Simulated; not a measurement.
The parent structure is AlAs in the zinc blende structure (space group F-43m, No. 216).

```yaml
crystal:
  lattice:
    - [0.00000, 2.86422, 2.86422]
    - [2.86422, 0.00000, 2.86422]
    - [2.86422, 2.86422, 0.00000]
  atoms:
    - { symbol: As, position: [0.75000, 0.75000, 0.75000] }
    - { symbol: Al, position: [0.00000, 0.00000, 0.00000] }
```

Cartesian axes are those of the cell as printed.

All numbers come from Kohn–Sham DFT with the PBE functional, run with PAW and 420 eV plane waves, without spin-orbit coupling.

Base values:

The valence-band top at Γ is 0.00, 0.00, 0.00 eV and the shortest interatomic distance is 2.480 Å.

The change: a free-standing slab of 6 layers (12 atoms, 2 a layer) is cut normal to [110], with 15 Å of vacuum and the in-plane cell held at bulk.

Q: Estimate the effect on the valence-band top at Γ.

A: The valence-band top at Γ (three highest levels, from the VBM) becomes 0.00, -0.18, -0.26 eV (base: 0.00, 0.00, 0.00 eV).

Q: How does this affect the shortest interatomic distance?

A: The shortest interatomic distance falls by 0.036 Å, from 2.480 Å to 2.444 Å.

The levels and masses belong to the bands next to the band gap. Whether these cells are dynamically stable was not tested.
